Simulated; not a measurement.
Amorphous Si$_{40}$O$_{20}$, 60 atoms at 2.19 g/cm³, one PBE-relaxed geometry, zone centre. Methods: PBE, scalar-relativistic without spin-orbit coupling; r2SCAN, scalar-relativistic without spin-orbit coupling; HSE06, scalar-relativistic without spin-orbit coupling. Plane waves to 420 eV (r2SCAN 500 eV); exact exchange is cut at the cell's faces. The usual formal charges leave 120 electrons over, so the level spacing at the Fermi energy parts defect or band states and needn't be the band gap. At PBE the levels at the filled edge of the gap are localised (band-tail or defect states). The spacing changes strongly with the k-mesh, so it is a value of this cell and mesh. The higher rungs were started with moments on some atoms, which died out.

Preparation: random packing, a CHGNet melt and quench, and a DFT relaxation. O atoms were pushed apart under 1.9 Å during the dynamics, to hinder bonds among them. The hot cell started wider than the set density and was brought back towards it in steps. It is the lowest in DFT energy of 2 quenches. It is a model cell: composition and starting density were chosen by hand, and all elements were melted together. No dispersion term was used. A short ab initio anneal came between quench and relaxation. Its density started from a set value of 2.19 and ended at 2.19 g/cm³. The simulated quench (nominally 590 K/ps over its main leg) is rapid and tends to freeze in more defects than a deposited or slowly cooled glass has. Values belong to this one cell and scatter from quench to quench. The volume was held where the preparation left it and the shape relaxed, at a PBE pressure of -1.2 GPa (tension). Stress components on the final sampling reach 2.0 GPa. On a 2×2×2 Γ-centred mesh force components of up to 0.34 eV/Å stay, since the relaxation ran on the zone centre alone. Cycles of charging lowered its energy after that relaxation.

The relaxation ran on the zone centre alone. At PBE the level spacing at the Fermi energy is 0.23 eV on a 2×2×2 Γ-centred mesh, and the spacing at the zone centre alone 0.80 eV.

### Question
What zone-centre spacing does r2SCAN give, roughly?

### Answer
0.92 eV (+0.12 eV against PBE).

### Question
What zone-centre spacing does HSE06 give, roughly?

### Answer
1.31 eV (+0.51 eV against PBE).

The highest filled and the lowest empty state spread over these numbers of atoms (participation numbers): PBE: 11.4 and 22.3; r2SCAN: 9.0 and 22.5; HSE06: 8.5 and 22.7.
